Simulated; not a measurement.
Starting geometry of a relaxation of a model of amorphous silicon oxynitride (Si$_{24}$O$_{36}$N$_{8}$), as a machine-learned potential (CHGNet) and a short ab initio anneal left it, thermal displacements included (the thermostat lags, so the frame can be far hotter than the set 300 K). It is a model cell: composition and starting density were chosen by hand, and all elements were melted together.

```yaml
crystal:
  lattice:
    - [9.60930, 0.00000, 0.00000]
    - [0.00000, 9.60930, 0.00000]
    - [0.00000, 0.00000, 9.60930]
  atoms:
    - { symbol: Si, position: [0.98607, 0.97081, 0.67612] }
    - { symbol: Si, position: [0.14794, 0.70299, 0.29276] }
    - { symbol: Si, position: [0.99915, 0.60317, 0.05415] }
    - { symbol: Si, position: [0.75255, 0.78843, 0.59604] }
    - { symbol: Si, position: [0.28126, 0.21228, 0.20337] }
    - { symbol: Si, position: [0.07227, 0.16795, 0.44086] }
    - { symbol: Si, position: [0.65847, 0.85959, 0.33612] }
    - { symbol: Si, position: [0.56186, 0.11342, 0.18560] }
    - { symbol: Si, position: [0.94409, 0.04692, 0.95484] }
    - { symbol: Si, position: [0.37141, 0.80398, 0.46515] }
    - { symbol: Si, position: [0.72004, 0.26600, 0.99319] }
    - { symbol: Si, position: [0.44812, 0.07018, 0.97733] }
    - { symbol: Si, position: [0.45469, 0.47499, 0.53094] }
    - { symbol: Si, position: [0.20636, 0.11063, 0.82465] }
    - { symbol: Si, position: [0.97048, 0.60539, 0.74473] }
    - { symbol: Si, position: [0.65243, 0.40672, 0.26988] }
    - { symbol: Si, position: [0.83492, 0.62434, 0.37317] }
    - { symbol: Si, position: [0.51067, 0.66626, 0.95600] }
    - { symbol: Si, position: [0.66925, 0.43972, 0.76224] }
    - { symbol: Si, position: [0.77342, 0.78886, 0.08596] }
    - { symbol: Si, position: [0.45882, 0.76760, 0.70027] }
    - { symbol: Si, position: [0.98733, 0.30205, 0.16906] }
    - { symbol: Si, position: [0.38261, 0.50682, 0.22025] }
    - { symbol: Si, position: [0.17256, 0.37322, 0.65271] }
    - { symbol: O, position: [0.57001, 0.53533, 0.86914] }
    - { symbol: O, position: [0.08771, 0.72632, 0.14401] }
    - { symbol: O, position: [0.21909, 0.14594, 0.35307] }
    - { symbol: O, position: [0.63079, 0.80124, 0.72391] }
    - { symbol: O, position: [0.32303, 0.36449, 0.58341] }
    - { symbol: O, position: [0.84079, 0.64754, 0.01905] }
    - { symbol: O, position: [0.72575, 0.91712, 0.48544] }
    - { symbol: O, position: [0.14700, 0.01454, 0.70658] }
    - { symbol: O, position: [0.37418, 0.09612, 0.83088] }
    - { symbol: O, position: [0.79296, 0.47549, 0.32361] }
    - { symbol: O, position: [0.24181, 0.56232, 0.30129] }
    - { symbol: O, position: [0.17495, 0.27483, 0.79495] }
    - { symbol: O, position: [0.58299, 0.41441, 0.62411] }
    - { symbol: O, position: [0.83062, 0.52054, 0.77271] }
    - { symbol: O, position: [0.14080, 0.23824, 0.10911] }
    - { symbol: O, position: [0.90837, 0.06850, 0.79057] }
    - { symbol: O, position: [0.62843, 0.96432, 0.21602] }
    - { symbol: O, position: [0.87072, 0.91364, 0.03613] }
    - { symbol: O, position: [0.35148, 0.35571, 0.16554] }
    - { symbol: O, position: [0.50718, 0.81609, 0.36439] }
    - { symbol: O, position: [0.99939, 0.45869, 0.12779] }
    - { symbol: O, position: [0.24137, 0.81729, 0.36702] }
    - { symbol: O, position: [0.11743, 0.04364, 0.94978] }
    - { symbol: O, position: [0.00554, 0.66784, 0.37873] }
    - { symbol: O, position: [0.08828, 0.28985, 0.54364] }
    - { symbol: O, position: [0.97447, 0.24430, 0.32118] }
    - { symbol: O, position: [0.98838, 0.03180, 0.50728] }
    - { symbol: O, position: [0.69108, 0.29465, 0.82783] }
    - { symbol: O, position: [0.07940, 0.51795, 0.64303] }
    - { symbol: O, position: [0.06885, 0.60455, 0.88768] }
    - { symbol: O, position: [0.66161, 0.39070, 0.10009] }
    - { symbol: O, position: [0.62334, 0.76671, 0.02202] }
    - { symbol: O, position: [0.37718, 0.89911, 0.60612] }
    - { symbol: O, position: [0.40690, 0.77398, 0.86750] }
    - { symbol: O, position: [0.64929, 0.23402, 0.27444] }
    - { symbol: O, position: [0.41124, 0.58721, 0.06619] }
    - { symbol: N, position: [0.88619, 0.19092, 0.05254] }
    - { symbol: N, position: [0.40704, 0.64762, 0.57067] }
    - { symbol: N, position: [0.50268, 0.46898, 0.34562] }
    - { symbol: N, position: [0.76511, 0.74409, 0.27007] }
    - { symbol: N, position: [0.38066, 0.07712, 0.14175] }
    - { symbol: N, position: [0.92511, 0.79761, 0.67657] }
    - { symbol: N, position: [0.60643, 0.13319, 0.01366] }
    - { symbol: N, position: [0.75929, 0.63790, 0.52597] }
```

All values below come from PBE, scalar-relativistic without spin-orbit coupling (plane waves to 420 eV, PAW). Sampling: the zone centre alone; Fermi-Dirac width 0.02 eV; no spin polarisation. The cell may change its volume, not its shape.

Neighbours within Si-Si 2.60 Å, Si-O 1.90 Å, Si-N 2.18 Å, O-O 1.58 Å, O-N 1.64 Å, N-N 1.70 Å count as bonded. Two cations that share two anions don't count as bonded, nor two that share one unless they lie closer than Si-Si 2.38 Å.

Q: What does the relaxation do?

A: The energy falls by 143 meV/atom in 13 steps, and the largest force component goes from 5.39 to 0.017 eV/Å. Self-consistency was reached. The volume changes by +2.3 %, to 907.8 Å³ (the energy change holds a step of up to some meV/atom where a fresh plane-wave basis is taken at the new cell). Stress components of up to 2.2 GPa stay. Mean coordination at one set of cut-offs (metal atoms count anions alone where O, N, F or Cl are present): Si 3.96 to 4.00, O 2.00 to 2.00, N 2.88 to 3.00.

Q: Which 12 atoms move most, and how (Å, apart from the cell's own change and a common shift)?

A: 
```json
[
 {"atom": "N68", "dx": "-0.40", "dy": "0.41", "dz": "-0.33"},
 {"atom": "O41", "dx": "0.39", "dy": "0.10", "dz": "0.35"},
 {"atom": "O59", "dx": "-0.33", "dy": "-0.06", "dz": "0.38"},
 {"atom": "Si22", "dx": "0.12", "dy": "-0.23", "dz": "-0.41"},
 {"atom": "O48", "dx": "-0.08", "dy": "-0.39", "dz": "0.15"},
 {"atom": "O38", "dx": "0.03", "dy": "0.24", "dz": "-0.32"},
 {"atom": "Si7", "dx": "0.11", "dy": "-0.18", "dz": "0.34"},
 {"atom": "O46", "dx": "-0.17", "dy": "-0.24", "dz": "0.26"},
 {"atom": "O33", "dx": "-0.20", "dy": "-0.09", "dz": "0.31"},
 {"atom": "O45", "dx": "0.12", "dy": "-0.14", "dz": "-0.33"},
 {"atom": "O50", "dx": "-0.12", "dy": "-0.11", "dz": "-0.34"},
 {"atom": "Si2", "dx": "-0.12", "dy": "-0.30", "dz": "0.18"}
]
```
